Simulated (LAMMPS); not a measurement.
Impacts with the tilt varied (azimuth 22°, or 0° at normal incidence); first case: 40 independent impacts of a 20 eV Si atom on a fresh (001) slab of C (diamond structure) at 300 K, 0° from the normal (azimuth 0°), each followed for 4.4 ps in a slab 26 Å deep.

Model: classical MD, pair style tersoff/zbl, file SiC.tersoff.zbl, run in LAMMPS.

```
tilt (°)  sputter yield  vacant sites below 4 Å  mean depth of stopped ions  reflected
--------  -------------  ----------------------  --------------------------  ---------
0           0 atoms/ion                       0              -1.11 ± 0.05 Å    1 of 40
7           0 atoms/ion                       0              -1.13 ± 0.03 Å    0 of 40
45          0 atoms/ion                       0              -0.97 ± 0.06 Å    0 of 40
65          0 atoms/ion                       0              -1.17 ± 0.02 Å    0 of 40
```

Caution: no electronic stopping, which lengthens ranges.

Caution: depths under zero lie above the old surface, the extra atoms can include the ion, and sites are counted after a short relaxation.

Caution: the (001) face starts bulk-cut, without dimer rows.

Uncertainties are statistical and leave out the potential's own error.
